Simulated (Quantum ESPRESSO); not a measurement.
## Worked example: self-consistent single point of CdSe (P6_3mc, 12 atoms in the cell) in Quantum ESPRESSO

Method: PBE, GBRV 1.5 ultrasoft (PBE) pseudopotentials (plane waves; Quantum ESPRESSO).

Input as run:

```fortran
&control
 calculation = 'scf'
 prefix = 'pwscf'
 outdir = './tmp'
 pseudo_dir = './'
 verbosity = 'high'
 tprnfor = .true.
 tstress = .true.
/
&system
 ibrav = 4
 celldm(1) = 8.0565532518
 celldm(3) = 4.906958044865
 nat = 12
 ntyp = 2
 ecutwfc = 40
 ecutrho = 200
 occupations = 'smearing'
 smearing = 'fd'
 degauss = 0.0073499
/
&electrons
 conv_thr = 1.0d-9
/
ATOMIC_SPECIES
Cd   112.4140  cd_pbe_v1.uspp.F.UPF
Se    78.9710  se_pbe_v1.uspp.F.UPF
ATOMIC_POSITIONS crystal
Cd    0.0000000000    0.0000000000    0.0000000000
Cd    0.0000000000    0.0000000000    0.5000000000
Cd    0.6666666667    0.3333333333    0.8332500000
Cd    0.3333333333    0.6666666667    0.3332500000
Cd    0.6666666667    0.3333333333    0.1665000000
Cd    0.3333333333    0.6666666667    0.6665000000
Se    0.0000000000    0.0000000000    0.8746000000
Se    0.0000000000    0.0000000000    0.3746000000
Se    0.6666666667    0.3333333333    0.7078500000
Se    0.3333333333    0.6666666667    0.2078500000
Se    0.6666666667    0.3333333333    0.0415000000
Se    0.3333333333    0.6666666667    0.5415000000
K_POINTS automatic
4 4 1  0 0 0
```

Output, abridged:

```
     G-vector sticks info
     --------------------
     sticks:   dense  smooth     PW     G-vecs:    dense   smooth      PW
     Sum         889     721    199               105921    75963   11623

     bravais-lattice index     =            4
     lattice parameter (alat)  =       8.0566  a.u.
     unit-cell volume          =    2222.2393 (a.u.)^3
     number of atoms/cell      =           12
     number of atomic types    =            2
     number of electrons       =       108.00
     number of Kohn-Sham states=           65
     kinetic-energy cutoff     =      40.0000  Ry
     charge density cutoff     =     200.0000  Ry
     scf convergence threshold =      1.0E-09
     mixing beta               =       0.7000
     number of iterations used =            8  plain     mixing
     Exchange-correlation= SLA  PW   PBE  PBE
                           (   1   4   3   4   0   0   0)

     crystal axes: (cart. coord. in units of alat)
               a(1) = (   1.000000   0.000000   0.000000 )
               a(2) = (  -0.500000   0.866025   0.000000 )
               a(3) = (   0.000000   0.000000   4.906958 )

     reciprocal axes: (cart. coord. in units 2 pi/alat)
               b(1) = (  1.000000  0.577350 -0.000000 )
               b(2) = (  0.000000  1.154701  0.000000 )
               b(3) = (  0.000000 -0.000000  0.203792 )

     ./cd_pbe_v1.uspp.F.UPF
     Pseudo is Ultrasoft + core correction, Zval = 12.0
     Using radial grid of  889 points,  6 beta functions with:
     Q(r) pseudized with  6 coefficients,  rinner =    1.000   1.000   1.000
                                                       1.000   1.000

     ./se_pbe_v1.uspp.F.UPF
     Pseudo is Ultrasoft + core correction, Zval =  6.0
     Using radial grid of  877 points,  6 beta functions with:
     Q(r) pseudized with  8 coefficients,  rinner =    1.300   1.300   1.300
                                                       1.300   1.300

   [... lines left out ...]
         6        Cd     tau(   6) = (  0.3333333  0.6666667  0.6665000  )
         7        Se     tau(   7) = (  0.0000000  0.0000000  0.8746000  )
         8        Se     tau(   8) = (  0.0000000  0.0000000  0.3746000  )
         9        Se     tau(   9) = (  0.6666667  0.3333333  0.7078500  )
        10        Se     tau(  10) = (  0.3333333  0.6666667  0.2078500  )
        11        Se     tau(  11) = (  0.6666667  0.3333333  0.0415000  )
        12        Se     tau(  12) = (  0.3333333  0.6666667  0.5415000  )

     number of k points=     4  Fermi-Dirac smearing, width (Ry)=  0.0073
                       cart. coord. in units 2pi/alat
        k(    1) = (   0.0000000   0.0000000   0.0000000), wk =   0.1250000
        k(    2) = (   0.0000000   0.2886751   0.0000000), wk =   0.7500000
        k(    3) = (   0.0000000  -0.5773503   0.0000000), wk =   0.3750000
        k(    4) = (   0.2500000   0.4330127   0.0000000), wk =   0.7500000

     Dense  grid:   105921 G-vectors     FFT dimensions: (  40,  40, 180)

     Smooth grid:    75963 G-vectors     FFT dimensions: (  36,  36, 160)

     Initial potential from superposition of free atoms

     starting charge     104.9993, renormalised to     108.0000

     negative rho (up, down):  1.307E-01 0.000E+00
     Self-consistent Calculation

     iteration #  1     ecut=    40.00 Ry     beta= 0.70
     Davidson diagonalization with overlap

---- Real-time Memory Report at c_bands before calling an iterative solver
           379 MiB given to the printing process from OS
           145 MiB allocation reported by mallinfo(arena+hblkhd)
------------------
     ethr =  1.00E-02,  avg # of iterations =  2.2

     Threshold (ethr) on eigenvalues was too large:
     Diagonalizing with lowered threshold

     Davidson diagonalization with overlap

---- Real-time Memory Report at c_bands before calling an iterative solver
           466 MiB given to the printing process from OS
           168 MiB allocation reported by mallinfo(arena+hblkhd)
------------------
     ethr =  5.06E-04,  avg # of iterations =  2.0

     negative rho (up, down):  1.261E-01 0.000E+00

     total energy              =    -950.22006129 Ry
     estimated scf accuracy    <       0.55866901 Ry

     iteration #  2     ecut=    40.00 Ry     beta= 0.70
     Davidson diagonalization with overlap

   [... lines left out ...]
     estimated scf accuracy    <       0.00300368 Ry

   [... 7 blocks of this kind left out ...]

     iteration # 11     ecut=    40.00 Ry     beta= 0.70
     Davidson diagonalization with overlap

---- Real-time Memory Report at c_bands before calling an iterative solver
           488 MiB given to the printing process from OS
           196 MiB allocation reported by mallinfo(arena+hblkhd)
------------------
     ethr =  3.68E-11,  avg # of iterations =  2.0

     negative rho (up, down):  1.311E-01 0.000E+00

     total energy              =    -950.46759054 Ry
     estimated scf accuracy    <          2.6E-09 Ry

     iteration # 12     ecut=    40.00 Ry     beta= 0.70
     Davidson diagonalization with overlap

---- Real-time Memory Report at c_bands before calling an iterative solver
           488 MiB given to the printing process from OS
           196 MiB allocation reported by mallinfo(arena+hblkhd)
------------------
     ethr =  2.43E-12,  avg # of iterations =  3.5

     negative rho (up, down):  1.311E-01 0.000E+00
     End of self-consistent calculation

          k = 0.0000 0.0000 0.0000 (  9481 PWs)   bands (ev):

    -7.1089  -7.0167  -7.0025  -6.8133  -6.8031  -6.7070  -2.3681  -2.3681
    -2.3655  -2.3506  -2.3506  -2.3346  -2.3346  -2.3038  -2.3038  -2.2901
    -2.2901  -2.2846  -2.2774  -2.2774  -2.2734  -1.9832  -1.9832  -1.9803
    -1.9803  -1.9649  -1.9649  -1.9648  -1.9635  -1.9612  -1.9612  -1.9448
    -1.9448  -1.9375  -1.9375  -1.6529   1.0958   2.0138   2.0248   3.8845
     3.9115   4.8605   4.8605   5.0344   5.0344   5.0481   5.0481   5.4351
     5.4351   5.4374   5.4374   5.6333   5.6566   5.6566   6.2950   7.5838
     7.6788   7.9799   7.9840   8.1109  11.2646  11.3447  11.5324  11.5324
    11.5949

     occupation numbers
     1.0000   1.0000   1.0000   1.0000   1.0000   1.0000   1.0000   1.0000
     1.0000   1.0000   1.0000   1.0000   1.0000   1.0000   1.0000   1.0000
     1.0000   1.0000   1.0000   1.0000   1.0000   1.0000   1.0000   1.0000
     1.0000   1.0000   1.0000   1.0000   1.0000   1.0000   1.0000   1.0000
     1.0000   1.0000   1.0000   1.0000   1.0000   1.0000   1.0000   1.0000
     1.0000   1.0000   1.0000   1.0000   1.0000   1.0000   1.0000   0.9976
     0.9976   0.9976   0.9976   0.9832   0.9789   0.9789   0.0725   0.0000
     0.0000   0.0000   0.0000   0.0000   0.0000   0.0000   0.0000   0.0000
     0.0000

          k = 0.0000 0.2887 0.0000 (  9478 PWs)   bands (ev):

    -6.9259  -6.8577  -6.8436  -6.7069  -6.6964  -6.6287  -2.3134  -2.3089
    -2.2833  -2.2784  -2.2761  -2.2681  -2.2409  -2.2260  -2.2223  -2.2203
    -2.2063  -2.2062  -2.1855  -2.1535  -2.1404  -2.0466  -2.0305  -1.9939
    -1.9850  -1.9846  -1.9735  -1.9647  -1.9643  -1.9492  -1.9449  -1.9339
    -1.9231  -1.7755  -1.7640  -1.5409   1.4175   1.9424   1.9575   2.7388
     2.7850   3.1869   3.3295   3.6803   3.7404   4.2169   4.4415   4.4536
     4.5749   4.7141   4.9528   4.9585   5.2023   5.2428   8.0679   8.5721
     8.8159   9.2445   9.3013   9.4894  10.1332  10.2932  10.9205  11.0311
    11.4538

     occupation numbers
     1.0000   1.0000   1.0000   1.0000   1.0000   1.0000   1.0000   1.0000
   [... lines left out ...]
     the Fermi energy is     6.0402 ev
!    total energy              =    -950.46759054 Ry
   [... lines left out ...]

     Forces acting on atoms (cartesian axes, Ry/au):

     atom    1 type  1   force =     0.00000000    0.00000000   -0.00258352
     atom    2 type  1   force =     0.00000000   -0.00000000   -0.00258352
     atom    3 type  1   force =    -0.00000000   -0.00000000   -0.00283166
     atom    4 type  1   force =     0.00000000   -0.00000000   -0.00283166
     atom    5 type  1   force =     0.00000000   -0.00000000   -0.00104431
     atom    6 type  1   force =     0.00000000   -0.00000000   -0.00104431
     atom    7 type  2   force =    -0.00000000   -0.00000000    0.00234064
     atom    8 type  2   force =     0.00000000    0.00000000    0.00234064
     atom    9 type  2   force =     0.00000000   -0.00000000    0.00315591
     atom   10 type  2   force =    -0.00000000    0.00000000    0.00315591
     atom   11 type  2   force =    -0.00000000   -0.00000000    0.00096294
     atom   12 type  2   force =     0.00000000    0.00000000    0.00096294

     Total force =     0.008019     Total SCF correction =     0.000033

     negative rho (up, down):  1.311E-01 0.000E+00
          total   stress  (Ry/bohr**3)                   (kbar)     P=       45.28
   0.00032254  -0.00000000   0.00000000           47.45       -0.00        0.00
  -0.00000000   0.00032254   0.00000000           -0.00       47.45        0.00
   0.00000000   0.00000000   0.00027827            0.00        0.00       40.93

   JOB DONE.
```

The run converged in 12 iterations.

The starting cell was generated: these elements placed on a structure prototype, without a prior relaxation; it need not be a known phase or ordering of this composition. Its lattice was rescaled by a random factor within 2.5 % of one. With a pressure of about 5 GPa the cell is away from its equilibrium volume at this level.

Cost on one core of a shared machine: roughly 80 s.
